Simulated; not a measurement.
Consider this model of amorphous Si48O48.

```yaml
crystal:
  lattice:
    - [11.85642, 0.32766, -0.13583]
    - [0.32766, 11.99291, 0.58208]
    - [-0.13583, 0.58208, 11.44221]
  atoms:
    - { symbol: Si, position: [0.65971, 0.84631, 0.04203] }
    - { symbol: Si, position: [0.45822, 0.89537, 0.04386] }
    - { symbol: Si, position: [0.58077, 0.73243, 0.65311] }
    - { symbol: Si, position: [0.85522, 0.39890, 0.20637] }
    - { symbol: Si, position: [0.21861, 0.59108, 0.20035] }
    - { symbol: Si, position: [0.46127, 0.27218, 0.16045] }
    - { symbol: Si, position: [0.66214, 0.36348, 0.01665] }
    - { symbol: Si, position: [0.19205, 0.45843, 0.36725] }
    - { symbol: Si, position: [0.84495, 0.61623, 0.32630] }
    - { symbol: Si, position: [0.03575, 0.39203, 0.67160] }
    - { symbol: Si, position: [0.06465, 0.90334, 0.91631] }
    - { symbol: Si, position: [0.06553, 0.04378, 0.57893] }
    - { symbol: Si, position: [0.73204, 0.00872, 0.94723] }
    - { symbol: Si, position: [0.40267, 0.16569, 0.72716] }
    - { symbol: Si, position: [0.32659, 0.51160, 0.89060] }
    - { symbol: Si, position: [0.56166, 0.45635, 0.49587] }
    - { symbol: Si, position: [0.90473, 0.08471, 0.98452] }
    - { symbol: Si, position: [0.43895, 0.85165, 0.33891] }
    - { symbol: Si, position: [0.05369, 0.95792, 0.16551] }
    - { symbol: Si, position: [0.94354, 0.89452, 0.57415] }
    - { symbol: Si, position: [0.17522, 0.52272, 0.54846] }
    - { symbol: Si, position: [0.19258, 0.09493, 0.32611] }
    - { symbol: Si, position: [0.40337, 0.45798, 0.20209] }
    - { symbol: Si, position: [0.23094, 0.36796, 0.68982] }
    - { symbol: Si, position: [0.51761, 0.50880, 0.96710] }
    - { symbol: Si, position: [0.47621, 0.05261, 0.52586] }
    - { symbol: Si, position: [0.38275, 0.52304, 0.38893] }
    - { symbol: Si, position: [0.42112, 0.82529, 0.55911] }
    - { symbol: Si, position: [0.64014, 0.83001, 0.26204] }
    - { symbol: Si, position: [0.21994, 0.92738, 0.79707] }
    - { symbol: Si, position: [0.03485, 0.77642, 0.35953] }
    - { symbol: Si, position: [0.82381, 0.55252, 0.79930] }
    - { symbol: Si, position: [0.39318, 0.06079, 0.33886] }
    - { symbol: Si, position: [0.84251, 0.30015, 0.84533] }
    - { symbol: Si, position: [0.73591, 0.26945, 0.42331] }
    - { symbol: Si, position: [0.37027, 0.01422, 0.87683] }
    - { symbol: Si, position: [0.56515, 0.05397, 0.02240] }
    - { symbol: Si, position: [0.68263, 0.61471, 0.46689] }
    - { symbol: Si, position: [0.90166, 0.25679, 0.64867] }
    - { symbol: Si, position: [0.71390, 0.00454, 0.44034] }
    - { symbol: Si, position: [0.58355, 0.48230, 0.71605] }
    - { symbol: Si, position: [0.22878, 0.45931, 0.07241] }
    - { symbol: Si, position: [0.24344, 0.74532, 0.73564] }
    - { symbol: Si, position: [0.42395, 0.17957, 0.94752] }
    - { symbol: Si, position: [0.98091, 0.75706, 0.74033] }
    - { symbol: Si, position: [0.12575, 0.35107, 0.21984] }
    - { symbol: Si, position: [0.66589, 0.70553, 0.90890] }
    - { symbol: Si, position: [0.29889, 0.71504, 0.31637] }
    - { symbol: O, position: [0.16010, 0.00273, 0.23577] }
    - { symbol: O, position: [0.77024, 0.60555, 0.91396] }
    - { symbol: O, position: [0.79725, 0.26972, 0.55237] }
    - { symbol: O, position: [0.46042, 0.24698, 0.81973] }
    - { symbol: O, position: [0.52168, 0.61137, 0.67249] }
    - { symbol: O, position: [0.16661, 0.00553, 0.67599] }
    - { symbol: O, position: [0.12277, 0.08185, 0.45009] }
    - { symbol: O, position: [0.09357, 0.88316, 0.05943] }
    - { symbol: O, position: [0.47903, 0.15606, 0.60881] }
    - { symbol: O, position: [0.91848, 0.21932, 0.94425] }
    - { symbol: O, position: [0.28581, 0.24134, 0.67740] }
    - { symbol: O, position: [0.60380, 0.99143, 0.52263] }
    - { symbol: O, position: [0.90667, 0.64598, 0.74323] }
    - { symbol: O, position: [0.71840, 0.70063, 0.32330] }
    - { symbol: O, position: [0.61903, 0.34984, 0.42433] }
    - { symbol: O, position: [0.37796, 0.26804, 0.04097] }
    - { symbol: O, position: [0.11118, 0.71964, 0.70468] }
    - { symbol: O, position: [0.98665, 0.14828, 0.62517] }
    - { symbol: O, position: [0.29352, 0.64015, 0.82955] }
    - { symbol: O, position: [0.39770, 0.95685, 0.59118] }
    - { symbol: O, position: [0.82190, 0.95558, 0.52263] }
    - { symbol: O, position: [0.89684, 0.42955, 0.83493] }
    - { symbol: O, position: [0.98616, 0.02043, 0.89318] }
    - { symbol: O, position: [0.81389, 0.55835, 0.45637] }
    - { symbol: O, position: [0.31219, 0.75654, 0.61110] }
    - { symbol: O, position: [0.03870, 0.52000, 0.60558] }
    - { symbol: O, position: [0.49038, 0.52264, 0.11062] }
    - { symbol: O, position: [0.71770, 0.13925, 0.39814] }
    - { symbol: O, position: [0.99016, 0.87673, 0.26143] }
    - { symbol: O, position: [0.96650, 0.66952, 0.31960] }
    - { symbol: O, position: [0.67628, 0.71900, 0.54849] }
    - { symbol: O, position: [0.65044, 0.76581, 0.77042] }
    - { symbol: O, position: [0.28573, 0.41991, 0.80435] }
    - { symbol: O, position: [0.96648, 0.06177, 0.11603] }
    - { symbol: O, position: [0.98957, 0.80082, 0.87319] }
    - { symbol: O, position: [0.15914, 0.21682, 0.25195] }
    - { symbol: O, position: [0.83793, 0.53249, 0.22595] }
    - { symbol: O, position: [0.71386, 0.30954, 0.89851] }
    - { symbol: O, position: [0.98862, 0.36737, 0.18875] }
    - { symbol: O, position: [0.77796, 0.38535, 0.09132] }
    - { symbol: O, position: [0.45296, 0.15503, 0.24538] }
    - { symbol: O, position: [0.17274, 0.75837, 0.36893] }
    - { symbol: O, position: [0.72473, 0.51935, 0.70976] }
    - { symbol: O, position: [0.70086, 0.93133, 0.32637] }
    - { symbol: O, position: [0.98660, 0.80312, 0.48412] }
    - { symbol: O, position: [0.81633, 0.32132, 0.32106] }
    - { symbol: O, position: [0.59239, 0.27756, 0.11092] }
    - { symbol: O, position: [0.55110, 0.63718, 0.92597] }
```

Methods: PBE, scalar-relativistic without spin-orbit coupling; r2SCAN, scalar-relativistic without spin-orbit coupling; HSE06, scalar-relativistic without spin-orbit coupling. Neutral PBE cell, which sets geometry, pressure and energy: sampling: a 2×2×2 Γ-centred mesh; Fermi-Dirac width 0.02 eV; no spin polarisation. The usual formal charges leave 96 electrons over, so the level spacing at the Fermi energy parts defect or band states and needn't be the band gap. Exact exchange is cut at the faces of this 11 Å cell, which leaves hybrid gaps a finite-size error.

It comes from a melt-quench run on a machine-learned potential (CHGNet), relaxed afterwards by DFT. O atoms were pushed apart during the dynamics, to hinder bonds among them. The hot cell started wider than the set density and was brought back towards it in steps. It is the lowest in DFT energy of 8 quenches. It is a model cell: composition and starting density were chosen by hand, and all elements were melted together. No dispersion term was used. The quench was far faster than any real one, so the model tends to hold more defects than a real film. Values belong to this one cell and scatter from quench to quench. The volume was held where the preparation left it and the shape relaxed. Cycles of charging lowered its energy after that relaxation.

Question: Give the pressure, the energy against reference phases and the spacing of the highest filled and lowest empty levels.

Answer: 
```json
{
  "Pressure on a 2×2×2 Γ-centred mesh": "-0.40 GPa",
  "Largest force and stress component on that mesh (the relaxation ran on the zone centre alone)": "0.23 eV/Å and 0.6 GPa",
  "Energy relative to alpha cristobalite + silicon (lowest mix at this level among the phases computed, not always the ambient ones)": "0.351 eV/atom",
  "Level spacing at the Fermi energy on a 2×2×2 Γ-centred mesh (PBE)": "0.80 eV",
  "Level spacing at the Fermi energy at the zone centre (PBE)": "0.83 eV",
  "Level spacing at the Fermi energy at the zone centre (r2SCAN)": "0.94 eV",
  "Level spacing at the Fermi energy at the zone centre (HSE06)": "1.36 eV",
  "Distance between the nearest levels spread over more than a fifth of the atoms or a third of the atoms of their main element (six at least) (PBE, zone centre)": "1.39 eV"
}
```

Question: At PBE and the zone centre, how localised are the states just below and above the Fermi level (participation number: the atoms over which a state spreads)?

Answer: The highest filled state is spread over 11.3 atoms' worth, largest on Si13, with weights by element (charge in smoothed Voronoi cells) Si 0.85, O 0.15. The lowest empty state is spread over 9.2 atoms' worth, largest on Si5, with weights by element (charge in smoothed Voronoi cells) Si 0.84, O 0.16.

At PBE the levels at both edges of the gap are localised (band-tail or defect states), and the nearest spread-out levels lie 1.4 eV apart at the zone centre.

Cut-offs for bonds: Si-Si 2.60 Å, Si-O 2.04 Å, O-O 1.58 Å. Two cations that share two anions don't count as bonded, nor two that share one unless they lie closer than Si-Si 2.38 Å.

Added carriers, by PBE, scalar-relativistic without spin-orbit coupling run with an electronic-structure code on the zone centre alone. Charged cells keep the cell fixed and stand in a uniform background, with no image correction, at a width of 0.01 eV; where the count is odd the moment is locked at 1 μB, unless the neutral cell bore moments. Each starts from the undistorted neutral geometry alone. PBE's self-interaction favours spread-out carriers, so it can miss traps that a hybrid finds.

Question: What happens at PBE when the cell takes an extra electron and the atoms relax?

Answer: Relaxation lowers the charged cell by 0.49 eV. The largest moves are Si5 0.48 Å, Si8 0.22 Å, Si42 0.14 Å, Si48 0.11 Å. The level that holds the added charge spreads over 15.9 atoms' worth, most on Si5 (weight 0.17): a partly localised carrier. No bond crosses its cut-off with a change of over 0.15 Å. Made neutral again at that geometry, the cell lies +0.37 eV from the neutral start (a closed shell was imposed there, with levels 0.14 eV apart, so this is an upper bound).

Question: What happens at PBE when the cell takes a hole and the atoms relax?

Answer: Relaxation lowers the charged cell by 0.16 eV. The largest moves are Si13 0.63 Å, Si37 0.20 Å, Si1 0.14 Å, O71 0.12 Å. The level that was emptied spreads over 6.1 atoms' worth, most on Si13 (weight 0.35): a partly localised carrier. No bond crosses its cut-off with a change of over 0.15 Å. Made neutral again at that geometry, the cell lies +0.30 eV from the neutral start (a closed shell was imposed there, with levels 0.25 eV apart, so this is an upper bound).

Ahead of the cycles of charging, a PBE run started with 1 μB on atoms that lack a bond or may hold spare charge lost its moments; other starts weren't tried.
